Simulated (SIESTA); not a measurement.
## Short convergence ladders for the (001) slab of Cd (cut from a parent of space group no. 194; 4 atoms in the cell)

```xyz
4
Lattice="2.9711 0.0000 0.0000 -1.4855 2.5730 0.0000 0.0000 0.0000 22.4047" Properties=species:S:1:pos:R:3 pbc="T T T"
Cd     1.4855     0.8577     9.8016
Cd     0.0000     1.7153     7.0000
Cd     1.4855     0.8577    15.4047
Cd     0.0000     1.7153    12.6031
```

Base method: SIESTA 5.4.2 with GGA PBE, numerical atomic orbitals DZP, PseudoDojo PBE standard norm-conserving potentials (rewritten from UPF to PSML).

Base settings: XC.functional = GGA; XC.authors = PBE; potentials = PseudoDojo PBE standard; PAO.BasisSize = DZP; PAO.EnergyShift = 0.01 Ry; MeshCutoff = 400 Ry; kgrid.MonkhorstPack = 8 8 1; OccupationFunction = MP; OccupationMPOrder = 0; ElectronicTemperature = 100 meV.

Core times come from one kind of shared machine, to one figure; runs under 30 s give none.

**The k-point mesh**

Only quantities that move along the ladder and can be compared are tabulated.

| kgrid.MonkhorstPack | free energy less the last step's (meV/atom) | largest difference of a force vector from the last step's (eV/Å) | core time / last (rough) |
|---|---|---|---|
| 3 3 1 | 189.66 | 0.157 | – |
| 4 4 1 | 7.11 | 0.325 | – |
| 5 5 1 | 61.38 | 0.071 | – |
| 6 6 1 | 22.39 | 0.224 | – |
| 7 7 1 | -11.64 | 0.189 | – |
| 8 8 1 | 29.01 | 0.218 | – |
| 9 9 1 | -11.35 | 0.061 | – |
| 11 11 1 | 5.18 | 0.091 | – |
| 13 13 1 | -0.47 | 0.090 | – |
| 15 15 1 | -5.69 | 0.017 | – |
| 17 17 1 | -0.87 | 0.021 | – |
| 20 20 1 | 1.47 | 0.000 | – |
| 24 24 1 | 0.30 | 0.041 | 0.6 |
| 28 28 1 | 1.74 | 0.017 | 0.4 |
| 33 33 1 | 0.00 | 0.000 | 1 |

Coarsest kgrid.MonkhorstPack that holds the free energy within 2 meV/atom: not settled: the last two steps still differ by 1.7 meV/atom, over half the tolerance, so the ladder does not show it.

Coarsest kgrid.MonkhorstPack that holds the forces within 0.01 eV/Å: not settled: the last two steps still differ by 0.017 eV/Å, over half the tolerance, so the ladder does not show it.

**The depth of the slab**

On the (001) slab of Cd (cut from a parent of space group no. 194; 2 atoms in the cell), and deeper slabs.

Surface energy = (E_slab − N e_bulk)/2A, with e_bulk from the bulk crystal on its finest mesh (3763 k-points); errors per atom of slab and bulk, whose meshes differ, grow with N. The bulk cell stands at -4.3 GPa at this level, so the slab is strained in the plane.

The mesh stays at the base's, so the ladder's end is converged at best in this setting alone.

Only quantities that move along the ladder and can be compared are tabulated; forces are left out, as grid noise moves with the cell.

```tsv
atoms	unrelaxed surface energy (J/m²)	core time / last (rough)
2	0.738	–
4	0.703	–
6	0.715	0.3
8	0.744	0.3
10	0.822	1
```

Smallest size that holds the unrelaxed surface energy within 0.1 J/m²: not settled: the last two steps still differ by 0.078 J/m², over half the tolerance, so the ladder does not show it.

On the base run: the starting cell has typed, rounded lattice constants, without a prior relaxation at this level. The slab is cut from that crystal, and its faces are unrelaxed. Its lattice was rescaled by up to half a per cent. Values carry the incompleteness of an atom-centred basis.
